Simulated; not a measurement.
rock salt KBr, (001) cell, strained to PbTe (held in plane at the lattice of PbTe): strain -1.99 and -1.99 % in plane, +0.71 % along the normal after relaxing.

```xyz
4
Lattice="4.6453 0.0000 0.0000 0.0000 4.6453 0.0000 0.0000 0.0000 6.7502" Properties=species:S:1:pos:R:3 pbc="T T T"
K      0.0000     0.0000     0.0000
Br     2.3226     2.3226     0.0000
K      2.3226     2.3226     3.3751
Br     0.0000     0.0000     3.3751
```

Methods: PBE (plane waves to 420 eV, PAW); PBE with spin-orbit coupling (plane waves to 420 eV, PAW); HSE06 (plane waves to 420 eV, PAW). Geometries and values that name no level are of the first. Values not marked SOC have no spin–orbit coupling; PBE gaps are too small against experiment. Its k-point mesh 7×7×5, Fermi–Dirac width 0.01 eV. HSE06 ran on meshes of its own (4×4×3); its edges and gaps are taken over the mesh and over extra points off it, mostly where PBE has its edges.

All levels ran on one geometry.

```json
[
 {"level": "PBE", "mesh": "7×7×5", "gap (eV)": "4.40", "valence edge over the mean potential (eV)": "-0.85", "conduction edge (eV)": "3.55"},
 {"level": "HSE06", "mesh": "4×4×3", "gap (eV)": "…", "valence edge over the mean potential (eV)": "…", "conduction edge (eV)": "…"},
 {"level": "PBE+SOC", "mesh": "7×7×5", "gap (eV)": "4.23", "valence edge over the mean potential (eV)": "-0.69", "conduction edge (eV)": "3.55"}
]
```

**Question.** Some entries are withheld; supply them.

**Answer.** 
- HSE06, gap (eV): 5.56
- HSE06, valence edge over the mean potential (eV): -1.72
- HSE06, conduction edge (eV): 3.84
